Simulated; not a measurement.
F on several surfaces, at the site that PBE finds strongest, against ½ F2(g): adsorption energy (eV) by functional, in the program (plane waves, PAW). All structures are PBE's; the other columns are single points with references at the same level. No spin-orbit coupling, Hubbard U or dispersion.

Host crystal: hexagonal WC, a metal or without a clear band gap (PBE).

```csv
system,PBE,RPBE,r2SCAN
"hcp Zr (0001), hollow Zr-Zr-Zr, 36 Å² an adsorbate",-5.37,-5.16,-5.89
"fcc Ir (111), top Ir, 26 Å² an adsorbate",-2.21,-2.08,-2.43
"fcc Ag (111), bridge Ag-Ag, 30 Å² an adsorbate",-2.42,-2.27,-2.81
"hexagonal WC (0001) (cut with W on top), over C at depth 1.4 Å, 30 Å² an adsorbate",-3.79,-3.54,-4.21
```

The rows are a random draw from the class, without slabs that broke up, higher cuts of a face and adsorbates that left their site. Mean shift from PBE over these rows: RPBE 0.18 eV (from 0.13 to 0.25, 4 rows); r2SCAN -0.39 eV (from -0.52 to -0.21, 4 rows).

The program is a quantum-chemistry and plane-wave code.
